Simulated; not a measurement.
**Step by step: formation energy of FeO (R-3m) from the elements**

We look at the formation energy of FeO (R-3m) from the elements. Reaction: Fe (bcc) + 1/2 O2 (gas) → FeO (R-3m). A negative value means that the right-hand side lies lower. The value is per atom of the solid.

FeO (R-3m), 4 atoms in the cell; metallic (partly filled levels) with PBE; spin state with PBE: moments up on 1 and down on 1 atoms, net moment 0.0 μB a cell. Conventional cell: a = b = 2.8648 Å, c = 8.1941 Å, α = β = 90.00°, γ = 120.00°.

Fe (bcc, Im-3m), 1 atom in the cell; spin state with PBE: net moment 2.2 μB a cell.

The program with PAW potentials; structures come from PBE relaxations, nuclei static, no net charge. The program runs with its default PAW set. Other levels take these structures. The lattices are those relaxed with PBE, so at other levels the solids can be strained. A dispersion term (D3(BJ), or D4 for r2SCAN) was computed beside these levels and is taken off wherever the name lacks it. The PAW files were made for PBE and serve at the other functionals too. Space groups of crystals are read within 0.01 Å. No Hubbard U is applied. Spin states are those reached from the starting moments, not proven ground states. The state moves with the level: Fe (bcc) has a net moment of 2.6 μB with r2SCAN and 2.2 μB with PBE.

Total energies of the cells in eV, at zero smearing width. They compare only within one column; the weights balance every element.

| cell | atoms | weight | r2SCAN |
|---|---|---|---|
| FeO (R-3m) | 4 | +1 | -10108.52042 |
| Fe (bcc) | 1 | −2 | -4485.88384 |
| O2 (gas) | 2 | −1 | -1131.96020 |

r2SCAN: (-10108.52042) − 2 × (-4485.88384) − (-1131.96020) = -4.793 eV; dividing by 4 atoms gives -1.20 eV/atom.

What follows from the r2SCAN value: A formula unit of FeO has 2 atoms, so it forms with -1.1981 × 2 = -2.396 eV, or -231.2 kJ/mol at 96.485 kJ/mol per eV.
